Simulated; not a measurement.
## Si vacancy + Al on the Si site (V_Si+Al_Si) (silicon host)

Calculation: PBE, PAW (plane waves to 420 eV). A 2×2×2 supercell of 64 sites was used; the energies come from a 2×2×2 shifted sampling of its zone. Sites at the start: the Si site (emptied); Si 2.37 Å away (replaced by Al). In every charge state Al relaxes to about midway between these two sites, a split vacancy. Energies of charged states are corrected for periodic images (point charge plus alignment at distant sites). Dielectric constants: PBE linear response of the host. Host gap at this level: 0.61 eV. Finite-size and sampling errors can reach tenths of an eV here. Levels are measured in PBE's own, too narrow, gap. Spin–orbit coupling is left out. Each state is the lowest found from its start.

Formation energies E_f are given with the Fermi level at the valence-band maximum. Chemical conditions: host crystal and elements as references (Δμ(Si) = 0.00 eV, Δμ(Al) = 0.00 eV; Al taken from its element, since no compound that bounds it was computed at this level; only phases computed here count, gases as isolated molecules at 0 K). Reference phases: Al: fcc Al, Si: silicon.

| charge | moment (μB) | largest move off a lattice site (Å) | image correction with alignment (eV) | E_f, host crystal and elements as references (eV) | above the lowest spin state (eV) |
|---|---|---|---|---|---|
| +1† | not spin-polarised | 1.17 | -0.13 | – | 0.00 |
| 0† | fractional | 1.19 | 0.00 | 3.25 | 0.00 |
| 0† | fractional | 1.19 | 0.00 | 3.25 | 0.00 |
| −1† | fractional | 1.18 | 0.33 | – | 0.00 |
| −1† | not spin-polarised | 1.18 | 0.33 | – | 0.00 |
| −2† | fractional | 1.18 | 0.85 | – | 0.00 |

† Not settled in this cell, so no level is given: charge +1: a level filled in part, carriers not clearly localised, level within 0.1 eV of a band edge or past it; charge 0: fractional moment, a level filled in part, carriers not clearly localised; charge −1: fractional moment, a level filled in part, carriers not clearly localised; charge −2: fractional moment, a level filled in part, carriers not clearly localised, level within 0.1 eV of a band edge or past it.

Starting moments that weren't kept: charge 0 began with 3 μB and ended with 0.5; charge 0 began with 1 μB and ended with 0.5; charge −1 began with 2 μB and ended with 0.3; charge −2 began with 1 μB and ended with 0.5. The zeros in the last column therefore don't compare states of different whole spin.

Flagged in the runs: a doubtful potential alignment, a strain field that reaches the edge of the cell.

All states together cost about 2.6 core-hours (a rough figure).
